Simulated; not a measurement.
**Worked example: self-consistent single point of LiAu3 (I4/mmm, 4 atoms in the cell) in the unnamed code**

Computed with PBEsol, PAW files made with PBE (plane waves; the unnamed code).

The input file:

Unnamed-code input:
```yaml
# LiAu3
crystal:
  lattice:
    - [-1.98438500, 1.98438500, 4.17387000]
    - [1.98438500, -1.98438500, 4.17387000]
    - [1.98438500, 1.98438500, -4.17387000]
  atoms:
    - { symbol: Li, position: [0.00000000, 0.00000000, 0.00000000] }
    - { symbol: Au, position: [0.75000000, 0.25000000, 0.50000000] }
    - { symbol: Au, position: [0.25000000, 0.75000000, 0.50000000] }
    - { symbol: Au, position: [0.50000000, 0.50000000, 0.00000000] }
kpoints:
  mp_grid: { grid: [10, 10, 10] }
hamiltonian:
  xc: pbesol
  pseudopotentials: { paw: { folder: ./paw }, kind: paw }
scf:
  occupations: { method: fermi_dirac, width: 0.1 eV }
output:
  forces: true
  eigenvalues: true
  stress: true
```

Output, abridged:

```
WARN basis.ecutwfc = 420 eV, the default
WARN dft: RAYON_NUM_THREADS=1 ignored (pool sized by the plan → 1); use --threads N
Pseudopotentials: kind: paw
Pseudopotential: Li, paw, valence charge 3
Pseudopotential: Au, paw, valence charge 19
Crystal: 4 atoms, lattice volume = 65.743 Å³
Basis set: ecut = 420 eV, 1321 PW (Γ), exchange–correlation on 72×72×72 points (8 copies of the dense FFT grid, shifted against one another)
Bands: 36, of which v1, the nominal top of the filled ones, is band 30 counted from 1 (29 counted from 0)
Symmetry: 16 space group operations
Space group: I4/mmm (ITA 139), of the structure as read, at distance tolerance 4.0e-5 Å
k-points: 102 of 1000
PAW frozen core: Au, regenerated for the run's functional, and the local potential with it
Initial density: superposition of atomic densities (chi_scale 0.1, normalization cell, long waves kept (reshape's long-wave potential 0.00 eV rms))
Initial wavefunctions: pseudopotential atomic-orbital guess
Eigensolver: davidson
Functional: x = pbesol(κ = 0.804, μ = 0.12345679012345678), c = pbesol(β = 0.046)
SCF iter   1: F=—  HF=-39232.893126 eV  |F-HF|=—  |Δ(HF+E_count)|=         —  Δρ=8.74e-2  dr2=7.07e0  ethr=3.10e-3  ⟨swp⟩=5.5  Hψ=12287  notcnv=0  defer=6
all-band conjugate gradients solve this SCF's bands
preconditioner: auto → Kerker (q_TF=auto, 2.687 Å⁻¹)
SCF iter   2: F=—  HF=-39231.334916 eV  |F-HF|=—  |Δ(HF+E_count)|=    1.56e0  Δρ=3.62e-2  dr2=1.32e0  ethr=3.10e-3  ⟨swp⟩=2.3  Hψ=6622  notcnv=0  defer=50
SCF iter   3: F=—  HF=-39230.961004 eV  |F-HF|=—  |Δ(HF+E_count)|=   3.74e-1  Δρ=1.18e-2  dr2=1.68e-1  ethr=2.20e-3  ⟨swp⟩=2.4  Hψ=5631  notcnv=0  defer=52
SCF iter   4: F=—  HF=-39230.907362 eV  |F-HF|=—  |Δ(HF+E_count)|=   5.36e-2  Δρ=3.87e-3  dr2=1.85e-2  ethr=2.80e-4  ⟨swp⟩=2.1  Hψ=5099  notcnv=0  defer=59
SCF iter   5: F=—  HF=-39230.902423 eV  |F-HF|=—  |Δ(HF+E_count)|=   4.94e-3  Δρ=1.81e-3  dr2=3.49e-3  ethr=3.09e-5  ⟨swp⟩=2.1  Hψ=5401  notcnv=0  defer=59
SCF iter   6: F=—  HF=-39230.901719 eV  |F-HF|=—  |Δ(HF+E_count)|=   7.05e-4  Δρ=5.74e-4  dr2=2.09e-4  ethr=5.81e-6  ⟨swp⟩=2.1  Hψ=5384  notcnv=0  defer=59
SCF iter   7: F=—  HF=-39230.901717 eV  |F-HF|=—  |Δ(HF+E_count)|=   2.02e-6  Δρ=1.27e-4  dr2=1.24e-5  ethr=3.49e-7  ⟨swp⟩=2.0  Hψ=5393  notcnv=0  defer=59
SCF iter   8: F=—  HF=-39230.901722 eV  |F-HF|=—  |Δ(HF+E_count)|=   5.05e-6  Δρ=2.40e-5  dr2=4.42e-7  ethr=2.06e-8  ⟨swp⟩=2.1  Hψ=5092  notcnv=0  defer=59
SCF iter   9: F=-39230.901722 eV  HF=-39230.901722 eV  |F-HF|=1.89e-8  |Δ(HF+E_count)|=   2.60e-9  Δρ=6.61e-6  dr2=3.22e-8  ethr=1.67e-10  ⟨swp⟩=7.5  Hψ=14743  notcnv=0
SCF 1 converged in 9 iterations: F = -39230.901722 eV  dr2 = 3.22e-8
SCF converged after 9 iterations
Free energy (F): -39230.901722 eV
Harris-Foulkes:  -39230.901722 eV  (|F-HF|=1.89e-8)
Internal energy: -39230.873176 eV  (E = F + TS)
E sigma→0 (E₀):  -39230.887449 eV
Entropy (-TS):   -0.028546 eV (-7.136 meV/atom)
Fermi energy:    16.110953 eV
--- Per-component energies (eV) ---
  E_band       = -919.978230
  E_kinetic    = 1749.035890
  E_local      = -6408.686019  (includes V_loc(G=0)·N_el)
  E_nonlocal   = 282.907209
  E_hartree    = 2730.881036
  E_xc         = -651.134508
  E_vxc        = -794.591301  (∫ρ·V_xc dr)
  E_paw        = -28792.909263  (= ΣΔE_a)
  E_vpaw       = -1210.421279  (= ΣTr[D̂ρ^β])
  E_aug_tail   = 0.005107  (compensation charges beyond the density's cutoff)
  E_ewald      = -8141.901209
  E_core_change = 0.928581  (= ΣΔE_core)
  E_smearing   = -0.028546  (= −TS)
  E_closure    = -0.000000  (closes the sum)
  Σ components = -39230.901722   (vs F -39230.901722, Δ=0.00e0)
--- Forces (eV/Å), atoms counted from 1 ---
  atom   1  Li    -0.00000000     0.00000000    -0.00000000
   [... zero for the other atoms too ...]
  max |Σ_I F_I| component: 6.25e-17 eV/Å
--- Stress (GPa, compression-positive) ---
       -3.231431      -0.000000       0.000000
       -0.000000      -3.231431       0.000000
        0.000000      -0.000000      -3.502128
  P = ⅓ Tr σ = -3.3217 GPa (-33.217 kbar)
  The stress holds the Pulay correction. Without it, at fixed plane waves, as pw.x and ABINIT print it: P = -3.3605 GPa
--- Band table (eV; the first three rows and the last of 102) ---
  k-point 0: bands = ["-89.4941", "-89.4817", "-89.3486", "-40.8678", "-40.8678", "-40.8307", "-40.7627", "-40.7330", "-40.7330", "-40.6426", "-40.6426", "-40.6295", "-28.9142", "7.2380", "9.9106", "9.9471", "10.0371", "11.0843", "11.0843", [...]
  k-point 1: bands = ["-89.4935", "-89.4823", "-89.3486", "-40.8722", "-40.8529", "-40.8248", "-40.7680", "-40.7461", "-40.7299", "-40.6451", "-40.6407", "-40.6311", "-28.9141", "7.4585", "10.0029", "10.0932", "10.1868", "10.9472", "11.2100", [...]
  k-point 2: bands = ["-89.4919", "-89.4838", "-89.3487", "-40.8814", "-40.8137", "-40.8113", "-40.7826", "-40.7795", "-40.7237", "-40.6493", "-40.6361", "-40.6357", "-28.9139", "8.0578", "10.2288", "10.5280", "10.6003", "10.6483", "11.0105", [...]
  k-point 101: bands = ["-89.4939", "-89.4817", "-89.3488", "-40.8760", "-40.8760", "-40.7911", "-40.7621", "-40.7227", "-40.7227", "-40.6705", "-40.6445", "-40.6445", "-28.9139", "8.5752", "9.3764", "10.1013", "10.1615", "10.1615", "10.4360", [...]
```

The run converged in 9 iterations.

The starting cell comes from a database of computed structures (which also holds hypothetical and non-ambient phases and stackings), without a prior relaxation at this level. Spin-orbit coupling is off. With a pressure of about -3 GPa the cell is away from its equilibrium volume at this level. The unnamed code's pressure includes its estimate of the finite-basis (Pulay) stress.
